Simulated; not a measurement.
Pressure series in Mg2Sn

Start from Mg$_{2}$Sn (space group Fm-3m, No. 225; a = 6.762 Å).

Cell and atoms are relaxed at each pressure.

Level of theory: DFT with r2SCAN, PAW potentials and a 500 eV plane-wave cutoff, no spin-orbit coupling.

Candidates:
(a) pressure 18 GPa
(b) pressure 9 GPa
(c) pressure 30 GPa

Before the change:

The band gap is 0.20 eV.

**Question.** Order them by band gap, lowest first.

**Answer.** (c) pressure 30 GPa (zero), (a) pressure 18 GPa (0.14 eV), (b) pressure 9 GPa (0.26 eV)

Load acts through the strain it causes; cell and atoms are relaxed under it. Stability against distortions was not tested. Competing high-pressure phases were not computed.
